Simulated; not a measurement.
**Response to strain in Mo3Si**

Start from Mo3Si in the A15 (Cr3Si type) structure (space group Pm-3n, No. 223; a = 4.906 Å). Axes: x, y, z lie along the cube axes.

Strains are applied to the cell and any free atomic positions relax; under biaxial strain the out-of-plane vector relaxes too.

Calculations: PBE (PAW; 420 eV plane waves; no spin-orbit coupling), earlier PAW set.

Notes on the quantities. pressure: mean of the normal stresses, compression positive; energy relative to the base: free energy F.

| case | pressure | shortest interatomic distance | energy relative to the base |
|---|---|---|---|
| base | 0.0 GPa | 2.453 Å | 0 meV/atom |
| biaxial strain −0.67 %, plane normal [001], relaxed out of plane | 2.4 GPa | 2.436 Å | +2.2 meV/atom |
| biaxial strain +0.78 %, plane normal [110], relaxed out of plane | ? | 2.455 Å | ? |
| uniaxial strain ε_yy = −0.14 % | 0.3 GPa | – | 0.0 meV/atom |

**Question.** Fill in the withheld entries from the trend.

**Answer.** 
- biaxial strain +0.78 %, plane normal [110], relaxed out of plane, pressure: -2.3 GPa
- biaxial strain +0.78 %, plane normal [110], relaxed out of plane, energy relative to the base: +2.5 meV/atom

Without a gap, meshes like the base's 10×10×10 leave anisotropic stresses uncertain by several tenths of a GPa, and small strain energies with them. No phonon test of stability was made. All final runs are without spin polarisation.
